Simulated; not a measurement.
This concerns the formation energy of KPbB6C6 (Pm-3) from the elements. Reaction: 6 B (R-3m) + Pb (fcc) + K (bcc) + 6 C (graphite) → KPbB6C6 (Pm-3). The sign is products less reactants. The value is per atom of the solid.

KPbB6C6 (Pm-3), 14 atoms in the cell; this is a structure built by hand that this text hasn't matched to a measured one, k-point mesh 8×8×8 on the run's own vectors.
```
CELL_PARAMETERS angstrom
      4.86462     0.00000     0.00000
      0.00000     4.86462     0.00000
      0.00000     0.00000     4.86462
ATOMIC_POSITIONS crystal
  B  0.24849 0.00000 0.50000
  B  0.75151 0.00000 0.50000
  B  0.50000 0.24849 0.00000
  B  0.50000 0.75151 0.00000
  B  0.00000 0.50000 0.24849
  B  0.00000 0.50000 0.75151
  C  0.25127 0.50000 0.00000
  C  0.74873 0.50000 0.00000
  C  0.00000 0.25127 0.50000
  C  0.00000 0.74873 0.50000
  C  0.50000 0.00000 0.25127
  C  0.50000 0.00000 0.74873
  K  0.00000 0.00000 0.00000
  Pb 0.50000 0.50000 0.50000
```

B (R-3m), 12 atoms in the cell, k-point mesh 8×8×8 on the run's own vectors. Conventional cell: a = 4.8609 Å, b = 4.8609 Å, c = 12.4623 Å, α = 90.00°, β = 90.00°, γ = 120.00°.

Pb (fcc, Fm-3m), 1 atom in the cell, k-point mesh 20×20×20 on the run's own vectors. Conventional cell: a = b = c = 4.9591 Å, α = β = γ = 90.00°.

K (bcc, Im-3m), 1 atom in the cell, k-point mesh 16×16×16 on the run's own vectors. Conventional cell: a = 5.1737 Å, b = 5.1737 Å, c = 5.1737 Å, α = 90.00°, β = 90.00°, γ = 90.00°.

C (graphite, P6₃/mmc), 4 atoms in the cell, k-point mesh 18×18×6 on the run's own vectors. Conventional cell: a = b = 2.4650 Å, c = 6.7419 Å, α = β = 90.00°, γ = 120.00°.

Plane-wave PAW calculations with the program, its default PAW set, cutoff 420 eV, 500 eV for r2SCAN. The structures are at rest with PBE+D3(BJ); other levels are single points on them. Neutral cells; Fermi-Dirac smearing of at most 0.10 eV in the solids, energies taken to zero width. The lattices are those relaxed with PBE+D3(BJ), so at other levels the solids can be strained, which adds to the spread. A dispersion term (D3(BJ), or D4 for r2SCAN) was computed beside these levels and is taken off wherever the name lacks it. No zero-point or thermal terms. The structures are the rest points that the relaxations reached, not proven lowest. The runs are scalar-relativistic, without spin-orbit coupling.

Task: Estimate the value that PBE+D3(BJ) returns for this input.

Result: 0.57 eV/atom, for 6 B (R-3m) + Pb (fcc) + K (bcc) + 6 C (graphite) → KPbB6C6 (Pm-3).

Task: What do the other levels give, and how wide is the spread?

Result: 
| Method | value (eV/atom) | less PBE+D3(BJ) |
|---|---|---|
| PBE | 0.62 | 0.05 |
| r2SCAN+D4 | 0.59 | 0.02 |

The levels shown span 0.05 eV/atom, from PBE+D3(BJ) (0.57) to PBE (0.62).
